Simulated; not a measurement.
Response to strain in ZnF2

Start from ZnF2 in the rutile structure (space group P4_2/mnm, No. 136; a = 4.801 Å, c = 3.175 Å). Axes: x, y, z lie along a, b, c of the conventional cell.

Strains are applied to the cell and any free atomic positions relax.

Level of theory: PBE, PAW, 420 eV (spin-orbit coupling left out).

Notes on the quantities. pressure: mean of the normal stresses, compression positive.

```csv
change,pressure,volume per atom,band gap
base,0.0 kbar,12.20 Å³,3.52 eV
uniaxial strain ε_zz = +0.60 %,-6.7 kbar,12.27 Å³,3.50 eV
uniaxial strain ε_zz = +1.20 %,-13.3 kbar,12.34 Å³,3.48 eV
uniaxial strain ε_zz = +1.80 %,-19.7 kbar,12.42 Å³,3.45 eV
uniaxial strain ε_zz = +2.40 %,-25.8 kbar,12.49 Å³,3.43 eV
uniaxial strain ε_zz = +3.00 %,-31.8 kbar,12.56 Å³,3.41 eV
```

Gaps are read on the SCF mesh and a high-symmetry path. No phonon test of stability was made.
